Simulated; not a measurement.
Symmetric slabs, relaxed from ideal cuts in 1x1 cells, of III-V compounds: surface energy (J/m²) by functional, in the program (plane waves, PAW). All structures are PBE's; the other columns are single points with references at the same level. No spin-orbit coupling, Hubbard U or dispersion. HSE06 ran on coarser k-meshes, which may carry part of its shift. The rows are a random draw from the class, without slabs that broke up, higher cuts of a face and adsorbates that left their site.

| system | PBE (J/m²) | HSE06 (J/m²) |
|---|---|---|
| zinc-blende InP (110) (cut with In + P on top), ideal cut with outer spacing 2.11 Å | 0.58 | ? |
| zinc-blende AlAs (110) (cut with Al + As on top), ideal cut with outer spacing 2.03 Å | 0.71 | 0.81 |
| zinc-blende InSb (110) (cut with In + Sb on top), ideal cut with outer spacing 2.35 Å | 0.35 | 0.28 |
| zinc-blende GaAs (110) (cut with As + Ga on top), ideal cut with outer spacing 2.03 Å | 0.56 | 0.65 |
| zinc-blende BP (110) (cut with B + P on top), ideal cut with outer spacing 1.61 Å | 1.96 | 2.13 |

Question: Fit a straight line y = a·x + b by least squares to the 4 complete rows (x: PBE (J/m²); y: HSE06 (J/m²)).

Answer: the means are x̄ = 0.8950 and ȳ = 0.9675; Σ(x − x̄)² = 1.5777 and Σ(x − x̄)(y − ȳ) = 1.7482, so a = 1.108 and b = ȳ − a·x̄ = -0.024. The largest residual is 0.084, for InSb. It is the only fitted row where HSE06 lies below PBE, and its HSE06 run had the coarsest k-mesh (3×3×1), so the drop is probably an artefact of the mesh. It makes the line steeper, and the slope shouldn't be read as a property of the functionals.

Question: What does the line predict for the withheld row, zinc-blende InP (110) (cut with In + P on top), ideal cut with outer spacing 2.11 Å, and what did the calculation give?

Answer: the line gives 0.62; the calculation gave 0.66, a miss of 0.04, of the size of the fitted rows' scatter and rounding.

The program is a code for electronic structure.
